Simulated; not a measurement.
# Defect calculation: O interstitial in bcc W

Method: PBE, PAW (plane waves to 420 eV). Set-up: 54-site cell; 4×4×4 shifted k-points; start: void with 4W nearest; no spin–orbit coupling; not converged in cell size; the relaxation kept the symmetry of the starting site.

Neighbours after relaxation, in Å: of the O atom: W 1.96, W 1.96, W 1.96, W 1.96.

Formation energies E_f are those of the neutral cell. Chemical conditions: host crystal and elements as references (Δμ(O) = 0.00 eV; O taken from its element, since no compound that bounds it was computed at this level; only phases computed here count, gases as isolated molecules at 0 K). Reference phases: O: O2 molecule in a box.

The name describes the start; the neighbours show where the added atom ended.

| charge | moment (μB) | point group | largest move off a lattice site (Å) | E_f, host crystal and elements as references (eV) |
|---|---|---|---|---|
| 0 | not spin-polarised | D2d | 0.18 | 0.80 |

Point groups are those of the whole cell at tolerances of 0.03 and 0.1 Å ("near" where only the looser one holds); none is given for unsettled states.

No other site or start that was run ended lower by more than 0.1 eV.
